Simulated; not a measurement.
The parent structure is HgS (space group P3_221, No. 154; a = 4.139 Å, c = 9.408 Å; made of chains).

The other end (x = 1) is HgO (space group P3_221, No. 154; a model cell, its experimental status unchecked; made of chains): 16.48 Å³/atom, gap 1.44 eV; this end may not be an ambient phase.

Calculations: Kohn–Sham DFT with the PBEsol functional, run with PAW and 420 eV plane waves, scalar-relativistic without spin-orbit coupling.

Base values:

The shortest interatomic distance is 2.387 Å and the band gap is 1.23 eV.

Modification: a fraction x = 0.5 of the S sites is given to O, ordered in a cell of 12 atoms (starting symmetry P2) and fully relaxed.

Tabulated Pauling electronegativity and covalent radius: S 2.58, 1.05 Å; O 3.44, 0.66 Å.

Starting cell:

```xyz
12
Lattice="-3.9271 0.0000 0.0000 0.0000 -6.8020 0.0000 0.0000 0.0000 8.9270" Properties=species:S:1:pos:R:3 pbc="T T T"
Hg    -1.1385     0.0000     5.9513
Hg    -3.1021    -3.4010     5.9513
Hg    -1.3943    -4.3870     2.9757
Hg    -3.3579    -0.9860     2.9757
Hg    -3.3579    -5.8160     0.0000
Hg    -1.3943    -2.4150     0.0000
O     -1.9642     0.0000     1.4878
S     -0.0006    -3.4010     1.4878
O     -0.9815    -5.1020     7.4391
S     -2.9450    -1.7010     7.4391
S     -2.9450    -5.1010     4.4635
O     -0.9815    -1.7000     4.4635
```

Problem. Estimate the effect on the gap character.

Solution. The gap character (in this cell's own zone, which can be folded) amounts to indirect, k = (0, 0.125, -1/2) in the run's primitive reciprocal basis → Γ.

Problem. How does this affect the mixing energy?

Solution. The mixing energy amounts to +57 meV/atom (against an end that may be hypothetical).

Problem. Predict the new deviation of the volume from the linear.

Solution. The deviation of the volume from the linear (Vegard-type) interpolation is +8.3 %.

Problem. How does this affect the shortest interatomic distance?

Solution. The shortest interatomic distance decreases by 0.372 Å, from 2.387 Å to 2.015 Å.

Problem. How does this affect the band gap?

Solution. The band gap increases by 0.19 eV, from 1.23 eV to 1.42 eV.

These are small ordered cells, not random alloys; other orderings at the same x differ. With Hg present, leaving out spin-orbit coupling can change the band edges. Stability against distortions was not tested. No dispersion term is included in the PBEsol runs. k-point labels follow each cell's own Brillouin zone.
